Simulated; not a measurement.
Take KF in the rock salt structure (space group Fm-3m, No. 225; a = 5.421 Å) as the base. Axes: x, y, z lie along the cube axes.

Structures relaxed with PBE, scalar-relativistic without spin-orbit coupling.

Base:

Simulated powder pattern, Mo Kα, λ = 0.71073 Å (kinematic, ideal powder, no thermal factors, no anomalous dispersion; the 14 strongest lines at most, above 2 %, up to 2θ = 40°):

| 2θ (°) | I/Imax (%) | hkl |
|---|---|---|
| 13.04 | 23 | (111) |
| 15.07 | 100 | (200) |
| 21.37 | 68 | (220) |
| 25.12 | 11 | (311) |
| 26.25 | 22 | (222) |
| 30.40 | 9.7 | (400) |
| 33.21 | 4.8 | (331) |
| 34.10 | 25 | (420) |
| 37.47 | 18 | (422) |
| 39.83 | 3.9 | (511) |

After one change:

Simulated powder pattern, Mo Kα, λ = 0.71073 Å (kinematic, ideal powder, no thermal factors, no anomalous dispersion; the 14 strongest lines at most, above 2 %, up to 2θ = 40°):

```
2θ (°)  I/Imax (%)
------  ----------
13.01           34
14.99          100
15.11           49
21.26           34
21.34           67
25.01           11
25.15          5.3
26.19           33
30.25          9.7
33.92           13
33.97           13
34.13           12
37.32           18
37.47          8.8
```

Q: What was done to the base?
A. biaxial strain −2.00 %, plane normal [001], relaxed out of plane
B. biaxial strain −0.50 %, plane normal [001], relaxed out of plane
C. biaxial strain −1.00 %, plane normal [001], relaxed out of plane
D. biaxial strain +0.50 %, plane normal [001], relaxed out of plane

A: D, biaxial strain +0.50 %, plane normal [001], relaxed out of plane. Its volume per atom is 20.06 Å³ against 19.91 Å³, and its space group is I4/mmm (No. 139).

Whether these cells are dynamically stable was not tested.
